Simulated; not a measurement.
The reference is Cu₃N (space group Pm-3m, No. 221; a = 3.765 Å). Axes: x, y, z lie along the cube axes.

Computed with Kohn–Sham DFT with the PBEsol functional, run with PAW and 420 eV plane waves, no SOC.

For the base:

The pressure is 0.0 GPa and the shortest interatomic distance comes out as 1.882 Å. The band gap is zero.

Now apply this change: uniaxial strain ε_zz = −1.20 %, all other strain components held at zero; the atoms relax in the strained cell.

Q: What happens to the pressure?

A: The pressure (mean of the normal stresses, compression positive) goes from zero to 1.7 GPa.

Q: Estimate the effect on the energy relative to the base.

A: The energy grows by 1.8 meV/atom.

Q: What happens to the shortest interatomic distance?

A: The shortest interatomic distance shrinks by 0.0226 Å, from 1.882 Å to 1.860 Å.

Q: What happens to the band gap?

A: The band gap remains zero.

No phonon test of stability was made. The final runs are not spin-polarised. Gaps under 0.05 eV, about the width of the smearing, are given as zero. A zero or small gap of Cu3N can be the functional's error rather than a property of the material.
